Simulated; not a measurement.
# Thickness series in hypothetical rock salt BN

Consider BN in the rock salt structure (space group Fm-3m, No. 225; a hypothetical phase, not in the database extracts checked).

```
BN
1.0
    0.00000     1.75173     1.75173
    1.75173     0.00000     1.75173
    1.75173     1.75173     0.00000
N B
1 1
Direct
  0.00000   0.00000   0.00000
  0.50000   0.50000   0.50000
```

Cartesian axes are those of the cell as printed.

Free-standing slabs (2 atom(s) a layer) normal to the z axis with 15 Å of vacuum before relaxation; in-plane cell held at bulk, atoms relaxed within the starting symmetry.

Method: PBE (PAW; 420 eV plane waves; no SOC).

Notes on the quantities. layer's space group: with vacuum.

```json
[
 {"variant": "base", "layer's space group": "–", "thickness between the outermost nuclei": "–", "band gap": "1.13 eV", "shortest interatomic distance": "1.752 Å"},
 {"variant": "1 layer", "layer's space group": "P4/mmm (No. 123)", "thickness between the outermost nuclei": "–", "band gap": "zero", "shortest interatomic distance": "1.752 Å"},
 {"variant": "2 layers", "layer's space group": "P4/nmm (No. 129)", "thickness between the outermost nuclei": "1.74 Å", "band gap": "…", "shortest interatomic distance": "…"},
 {"variant": "3 layers", "layer's space group": "P4/mmm (No. 123)", "thickness between the outermost nuclei": "3.49 Å", "band gap": "zero", "shortest interatomic distance": "1.621 Å"},
 {"variant": "4 layers", "layer's space group": "P4/nmm (No. 129)", "thickness between the outermost nuclei": "6.28 Å", "band gap": "0.17 eV", "shortest interatomic distance": "1.570 Å"},
 {"variant": "6 layers", "layer's space group": "P4/nmm (No. 129)", "thickness between the outermost nuclei": "10.68 Å", "band gap": "…", "shortest interatomic distance": "1.569 Å"}
]
```

Problem. What belongs in the blanks?

Solution. 
- 2 layers, band gap: 0.30 eV
- 2 layers, shortest interatomic distance: 1.571 Å
- 6 layers, band gap: 0.11 eV

The slabs don't stay rock salt: those of 4 and 6 layers split into tightly bound pairs of layers with wide spaces between the pairs, so their gaps are not those of thin rock salt films. In the slab of 3 layers a mirror plane through the middle layer prevents such pairing, and in that of 1 layer it keeps all atoms in one plane. The zero gaps of both belong to these constrained structures. Whether these cells are dynamically stable was not tested. All final runs are without spin polarisation. A zero or small gap of BN can be the functional's error rather than a property of the material.
